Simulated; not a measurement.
A structure of (Al,Ga)N alloy cell AlGaN2 (zinc blende start) off equilibrium:

```
CELL_PARAMETERS angstrom
      8.94891     0.00000     0.00000
      0.00000     8.94887     0.00000
      0.00000     0.00000     8.94891
ATOMIC_POSITIONS crystal
  Ga 0.50041 0.00091 0.99918
  Al 0.75052 0.24962 0.99974
  Ga 0.75009 0.00053 0.24855
  Al 0.00029 0.00000 0.99850
  Al 0.25038 0.25029 0.00005
  Al 0.49955 0.49929 0.00026
  Ga 0.75033 0.74989 0.99934
  Ga 0.24929 0.00038 0.25035
  Al 0.49971 0.25049 0.24916
  Ga 0.75028 0.49946 0.24955
  Ga 0.49885 0.00017 0.50125
  Al 0.74955 0.25038 0.50036
  Al 0.75094 0.00012 0.75065
  Al 0.99995 0.49999 0.00006
  Ga 0.24858 0.75008 0.99884
  Ga 0.00050 0.25092 0.24907
  Ga 0.25011 0.49991 0.24962
  Al 0.49944 0.74887 0.24988
  Ga 0.00077 0.99909 0.50117
  Al 0.24931 0.24962 0.49988
  Ga 0.49973 0.50001 0.49881
  Ga 0.75162 0.75015 0.50058
  Al 0.24949 0.99911 0.75038
  Ga 0.50020 0.24939 0.75100
  Ga 0.75076 0.49961 0.75100
  Al 0.00063 0.74970 0.24996
  Al 0.00089 0.50072 0.50042
  Al 0.24963 0.74984 0.50100
  Ga 0.00001 0.24918 0.75078
  Ga 0.24884 0.50104 0.75010
  Al 0.49897 0.75099 0.75018
  Al 0.00093 0.75039 0.75005
  N  0.62492 0.13107 0.12477
  N  0.87482 0.37515 0.11855
  N  0.87257 0.12752 0.37801
  N  0.12495 0.12464 0.11886
  N  0.37760 0.37206 0.12209
  N  0.61916 0.62468 0.12519
  N  0.88145 0.87539 0.12524
  N  0.37480 0.13119 0.37447
  N  0.62492 0.36930 0.37490
  N  0.88067 0.62465 0.37475
  N  0.63141 0.12476 0.62571
  N  0.87503 0.37544 0.61921
  N  0.87126 0.12166 0.87837
  N  0.11929 0.62450 0.12480
  N  0.37784 0.87241 0.12751
  N  0.12523 0.37515 0.38084
  N  0.37441 0.63078 0.37533
  N  0.62230 0.87203 0.37183
  N  0.13132 0.12441 0.62506
  N  0.37201 0.37235 0.62234
  N  0.62185 0.62767 0.62809
  N  0.87524 0.87516 0.63155
  N  0.36855 0.12444 0.87483
  N  0.62526 0.37501 0.88101
  N  0.88182 0.62487 0.87442
  N  0.12509 0.86919 0.37521
  N  0.12180 0.62834 0.62236
  N  0.37104 0.87201 0.62858
  N  0.12524 0.37549 0.88110
  N  0.38077 0.62471 0.87502
  N  0.62486 0.87563 0.86878
  N  0.12195 0.87824 0.87149
```

Method: PBE (plane waves to 420 eV, PAW). Scalar-relativistic, without spin–orbit coupling. Its k-point mesh 2×2×2 shifted by 0.5, 0.5, 0.5, Fermi–Dirac width 0.01 eV.

**Question.** What forces act on the atoms (eV/Å, in the order given), and what is the pressure?

**Answer.** 
```tsv
atom	Fx	Fy	Fz
Ga1	-0.069	-0.027	0.029
Al2	-0.061	0.026	0.024
Ga3	-0.001	0.018	0.092
Al4	-0.035	-0.007	0.004
Al5	-0.026	-0.046	-0.015
Al6	0.034	-0.004	0.030
Ga7	0.044	0.009	-0.019
Ga8	0.069	-0.062	-0.065
Al9	0.024	0.020	0.004
Ga10	-0.016	-0.030	-0.025
Ga11	0.049	-0.026	-0.052
Al12	0.061	-0.040	-0.029
Al13	-0.019	-0.025	0.006
Al14	0.003	0.003	-0.022
Ga15	0.076	0.025	0.048
Ga16	-0.058	-0.039	0.022
Ga17	-0.004	0.013	0.037
Al18	-0.037	0.060	0.013
Ga19	-0.028	0.025	0.010
Al20	0.079	0.035	0.027
Ga21	-0.038	0.002	0.094
Ga22	-0.102	-0.002	0.036
Al23	-0.025	0.026	-0.023
Ga24	-0.051	0.018	-0.028
Ga25	-0.030	0.066	-0.037
Al26	0.011	-0.032	0.004
Al27	-0.021	0.002	-0.027
Al28	-0.036	0.015	-0.010
Ga29	0.011	-0.001	-0.006
Ga30	0.062	-0.041	-0.028
Al31	0.017	-0.041	-0.012
Al32	-0.022	0.042	-0.014
N33	0.008	0.128	-0.055
N34	0.054	0.012	-0.159
N35	-0.002	0.068	0.069
N36	0.002	0.048	-0.121
N37	0.030	-0.048	-0.067
N38	-0.109	0.036	-0.030
N39	0.117	-0.046	-0.045
N40	-0.036	0.133	0.049
N41	0.003	-0.124	-0.012
N42	0.146	0.000	-0.026
N43	0.110	0.004	0.013
N44	0.047	-0.047	-0.099
N45	-0.023	-0.018	0.043
N46	-0.152	-0.004	-0.035
N47	0.055	-0.085	0.040
N48	-0.001	-0.016	0.113
N49	0.006	0.143	-0.052
N50	-0.060	-0.067	-0.058
N51	0.130	0.045	0.023
N52	-0.081	-0.088	-0.044
N53	-0.028	0.038	0.061
N54	0.011	0.005	0.144
N55	-0.138	0.012	-0.017
N56	0.018	-0.030	0.127
N57	0.153	-0.004	0.057
N58	-0.002	-0.115	-0.009
N59	-0.066	0.058	-0.033
N60	-0.059	-0.047	0.062
N61	-0.047	-0.004	0.136
N62	0.096	0.022	0.015
N63	0.020	-0.016	-0.105
N64	-0.062	0.025	-0.053
```

Pressure: 0.03 GPa.
